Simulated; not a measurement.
**Band gap of SiS2 (Ibam, No. 72) at several levels of theory**

No measured value is used here.

| level (code) | value (eV) |
|---|---|
| PBE | 2.77 (indirect) |
| PBEsol | 2.69 (indirect) |
| r²SCAN | 3.17 (indirect) |
| HSE06 | 3.88 (indirect) |
| PBE0 | 4.62 (indirect) |
| r²SCAN0 | 4.84 (indirect) |

Computed values are for a static lattice.  Values are at the measured cell. Cutoffs and k meshes differ between the levels. The program's density-functional and Hartree–Fock values are scalar-relativistic unless marked +SOC, with PAW data made under PBE.

The program is an electronic-structure code.
